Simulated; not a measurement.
Unnamed-code run on Fe3Si (I4mm, 4 atoms in the cell): self-consistent single point.

Method: PBEsol, default PAW files made with PBE (plane waves; the unnamed code).

```yaml
crystal:
  lattice:
    - [0.00000, 2.79963, 2.79963]
    - [2.79963, 0.00000, 2.79963]
    - [2.79963, 2.79963, 0.00000]
  atoms:
    - { symbol: Fe, position: [0.75000, 0.75000, 0.75000], spin: 4.0 }
    - { symbol: Fe, position: [0.25000, 0.25000, 0.25000], spin: 4.0 }
    - { symbol: Fe, position: [0.50893, 0.50893, 0.49107], spin: 4.0 }
    - { symbol: Si, position: [0.00000, 0.00000, 0.00000] }
```
(The spins are starting values, not results.)

Reference input (self-consistent single point, DFT, PBEsol, plane waves, default PAW files made with PBE): basis.ecutwfc = 420 eV; kpoints.mp_grid.grid = 8 8 8; hamiltonian.xc = pbesol; hamiltonian.pseudopotentials = {kind: paw} (the program's default PAW files); magnetization.spin_polarized = true; scf.occupations.method = gaussian; scf.occupations.width = 0.1 eV. This run's input differs from it in these lines:

Unnamed-code input:
```diff
@@ -14,3 +14,3 @@
 kpoints:
-  mp_grid: { grid: [8, 8, 8] }
+  mp_grid: { grid: [13, 13, 13] }
 hamiltonian:
@@ -21,3 +21,3 @@
 scf:
-  occupations: { method: gaussian, width: 0.1 eV }
+  occupations: { method: fermi_dirac, width: 0.02 eV }
 output:
```

Log, with long lists cut:

```
SCF iter   1: F=—  HF=-13970.534574 eV  |F-HF|=—  |Δ(HF+E_count)|=         —  Δρ=2.48e-1 (↑2.48e-1 ↓1.37e-1)  dr2=4.96e0  dr2_m=1.44e1  M=5.609 μB ∫|m|=5.894 μB  β_m=0.30  ethr=3.10e-3  ⟨swp⟩=6.3  Hψ=59028  notcnv=0
Mixer restart at iter 1: flushing history
all-band conjugate gradients solve this SCF's bands
preconditioner: auto → Kerker (q_TF=auto, 2.807 Å⁻¹)
spin=Collinear: Kerker preconditioning applied to the charge; magnetization (m = ρ↑ − ρ↓) channel mixes plain (no charge-response kernel on spin).
   [... lines left out ...]
SCF iter  13: F=—  HF=-13969.531151 eV  |F-HF|=—  |Δ(HF+E_count)|=   1.65e-8  Δρ=4.43e-6 (↑3.87e-6 ↓4.43e-6)  dr2=2.11e-8  dr2_m=1.44e-9  M=4.993 μB ∫|m|=5.376 μB  β_m=0.97  ethr=1.13e-10  ⟨swp⟩=1.7  Hψ=17165  notcnv=0  defer=1509
SCF iter  14: F=-13969.531151 eV  HF=-13969.531151 eV  |F-HF|=2.80e-9  |Δ(HF+E_count)|=   2.71e-9  Δρ=2.01e-6 (↑2.01e-6 ↓1.42e-6)  dr2=3.14e-9  dr2_m=1.41e-10  M=4.993 μB ∫|m|=5.376 μB  ethr=4.05e-11  ⟨swp⟩=7.1  Hψ=60073  notcnv=0
SCF 1 converged in 14 iterations: F = -13969.531151 eV  dr2 = 3.14e-9
Magnetization: 4.9929 μB (28.4965 up, 23.5035 down)
Absolute magnetization: 5.3763 μB (∫|ρ↑−ρ↓|, with the PAW one-centre terms)
Spin contamination: 0.0773 ħ² per cell (⟨S²⟩ above its minimum at these occupations)
Per-site moments (μB): [1.3021, 1.3021, 2.5128, -0.0568]
Free energy (F): -13969.531151 eV
Internal energy: -13969.527394 eV  (E = F + TS)
E sigma→0 (E₀):  -13969.529273 eV
Entropy (-TS):   -0.003756 eV (-0.939 meV/atom)
Fermi energy:    18.097743 eV
--- Forces (eV/Å), atoms counted from 1 ---
  atom   1  Fe     0.00000000    -0.00000000     0.18415212
  atom   2  Fe     0.00000000     0.00000000     0.18415212
   [... lines left out ...]
  atom   4  Si     0.00000000     0.00000000     0.07873428
--- Stress (GPa, compression-positive) ---
       -8.033354       0.000000      -0.000000
        0.000000      -8.033354       0.000000
       -0.000000       0.000000      -8.080660
  P = ⅓ Tr σ = -8.0491 GPa (-80.491 kbar)
  The stress holds the Pulay correction. Without it, at fixed plane waves, as pw.x and ABINIT print it: P = -8.1385 GPa
```

The run converged in 14 iterations. Against the reference run the free energy goes up by 1.8 meV/atom, the pressure goes from -8.31 to -8.05 GPa, the largest force hardly changes (0.445 to 0.447 eV/Å) and the size of the net moment hardly changes (1.23 to 1.25 μB/atom).

The starting cell comes from a database of computed structures (which also holds hypothetical and non-ambient phases and stackings), without a prior relaxation at this level. Its lattice was rescaled by up to half a per cent. One atom was moved a little off its site on purpose. The magnetic order is the one reached from the typed start; others were not searched systematically. With a pressure of about -8 GPa the cell is away from its equilibrium volume at this level. The unnamed code's pressure includes its estimate of the finite-basis (Pulay) stress.

Cost on one core of a shared machine: roughly 90 s.
